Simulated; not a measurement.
Given:

```
CELL_PARAMETERS angstrom
     -0.06145     2.78348     2.78348
      2.78348    -0.06145     2.78348
      2.78348     2.78348    -0.06145
ATOMIC_POSITIONS crystal
  Ga 0.99831 0.99831 0.99831
  As 0.25169 0.25169 0.25169
```

All values below come from PBE with spin-orbit coupling, rigid bands (plane waves, PAW). Condition of this run: uniaxial stress along [111] of 3.6 GPa (compression positive) (the target of the relaxation). How the cell was made: cell and atoms relaxed with PBEsol, then loaded as said.

Q: What conductivity effective mass do dilute holes have at 300 K, taken from the conductivity averaged over all directions?

A: 0.196 mₑ. This is an average: under this stress holes are much lighter along [111] than across it.

Q: What conductivity effective mass do dilute electrons have at 300 K, averaged in the same way?

A: 0.048 mₑ.

Q: And the band gap?

A: 0.38 eV at this level; semilocal functionals usually fall short of the measured gap.

Rigid bands, one relaxation time for all states, no polarons. Geometry: cell and atoms relaxed with PBEsol.
